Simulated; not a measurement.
A geometry from early in the relaxation of the (111) surface of fcc Cu, one row in 2 of the top plane missing (bottom of the slab: a bare face, its two planes held).

```xyz
11
Lattice="2.5668 0.0000 0.0000 -2.5668 4.4458 0.0000 0.0000 0.0000 26.5000" Properties=species:S:1:pos:R:3 pbc="T T T"
Cu    -1.2834     3.7048     8.0106
Cu     0.0000     1.4819     8.0106
Cu     0.0000     2.9639    10.1063
Cu     1.2834     0.7410    10.1063
Cu    -1.2833     2.2237    12.1993
Cu     0.0001     0.0002    12.1988
Cu     0.0003     1.4828    14.2917
Cu    -1.2830     3.7076    14.2952
Cu     1.2834     0.7393    16.3892
Cu     0.0001     2.9694    16.3803
Cu    -1.2833     2.2336    18.4037
```

Slab: 11 atoms, 10.5 Å thick at the start with caps and adatoms (thin: gaps and levels are the slab's own); k 17x9x1, smearing 0.1 eV, dipole-corrected; one frame; no symmetry held; no spin, no spin-orbit, no U.

Task: Which of the free atoms feel forces over three tenths of the largest in PBE, and what are they? Held atoms (counted from 1): 1, 2, 3, 4.

Result: 

```tsv
atom	Fx (eV/Å)	Fy	Fz
Cu11	0.00	0.01	-0.40
Cu10	0.00	0.01	0.20
Cu9	0.00	-0.01	0.16
```
